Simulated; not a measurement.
```xyz
54
Lattice="-0.0478 6.6631 6.6400 6.9917 -0.0863 6.6761 6.7957 6.5037 0.1080" Properties=species:S:1:pos:R:3 pbc="T T T"
C     -0.2926    -0.4277    -0.1223
Si     2.3823     2.4841     0.5510
Si     4.4309     4.3900     0.5687
C      2.1237     0.3614     2.4114
C      3.7370     2.5852     2.5663
Si     6.9087     4.1232     2.0907
C      5.2518    -0.5954     4.7129
Ge     6.9311     1.5716     4.3345
Si     9.2912     3.9784     4.1947
C      0.2472     2.3854     2.4242
C      1.8506     4.4481     2.3858
C      5.1754     6.2187     2.2634
C      1.9310     2.4675     4.2185
C      4.8439     4.7538     4.4573
C      6.7924     6.4998     4.6950
Si     4.7263     1.7216     6.6197
C      6.7979     4.5526     6.4584
C      9.1475     6.7793     6.7208
C     -0.0141     4.2713     4.3654
Ge     2.3898     6.0678     3.5524
Si     4.0952     8.6349     4.2544
C      2.1068     4.2957     6.8362
Si     5.0734     6.7071     6.7196
C      7.0385     8.8263     6.9036
Ge     4.6148     4.3973     9.0665
C      7.1838     6.9208     8.5592
C      9.1077     8.6445     8.5961
C      1.5095     1.6587     1.9388
C      3.1641     3.7494     1.8168
C      5.9726     5.5172     1.2047
C      2.5949     1.7363     3.0192
Si     5.3290     3.0270     3.3640
Si     7.9377     5.6255     3.4773
C      5.9072     0.3818     5.6607
Si     7.8749     3.2051     5.7243
Ge    10.3124     5.5414     5.5959
C      0.9167     3.4509     3.3868
C      4.4106     5.6812     3.3942
Si     5.8448     7.5641     3.3244
Ge     3.4010     3.4721     5.3855
C      5.8991     5.4512     5.4967
Si     7.9265     7.7416     5.5886
Si     6.1206     3.1976     7.7312
Si     7.9407     5.4566     7.7070
C      9.8762     7.7904     7.5380
Si     1.0576     5.3282     5.5895
Si     3.0896     7.4400     5.9391
Si     5.6923     9.7274     5.7396
Si     3.0292     5.7841     7.8195
C      6.4782     7.6229     7.5820
C      8.1009     9.6765     7.7242
C      5.7395     5.0002    10.6418
C      8.2226     7.5578     9.4140
C     10.0058     9.4319     9.6308
```

The numbers are results of PBE (plane waves to 420 eV, PAW), not measurements. No spin–orbit coupling; PBE gaps are too small against experiment. Its k-point mesh 2×2×2 shifted by 0.5, 0.5, 0.5, Fermi–Dirac width 0.01 eV.

Q: Give the composition and order of this alloy cell, and its volume, bond lengths and gap.

A: A 54-atom cell of (Si,Ge,C) started in the diamond structure, site fractions Si 0.333, Ge 0.093, C 0.574, short-range order +0.04 in the first shell of the mixed sites (0 is random, a negative value favours unlike neighbours), space group P1 at the end.
```
Item                                                                                                                                                                                                                       Value
----------------------------------------------  --------------------------------------------------------------------------------------------------------------------------------------------------------------------------------
volume per atom                                                                                                                                                                                                         11.21 Å³
C–Si bonds                                                                                                                                                                          1.933 Å on average, from 1.835 to 2.101 (37)
C–C bonds                                                                                                                                                                           1.543 Å on average, from 1.390 to 1.694 (33)
Si–Si bonds                                                                                                                                                                         2.346 Å on average, from 2.223 to 2.666 (15)
C–Ge bonds                                                                                                                                                                          2.078 Å on average, from 1.935 to 2.165 (12)
check of the structure type                     not passed: over a tenth of the atoms count other neighbours than the ideal type within 1.2 times their shortest bond (scaled by covalent radii), so no mixing enthalpy is given
PBE gap over the mesh and listed points off it                                                                                                                                                               closed or nearly so
```
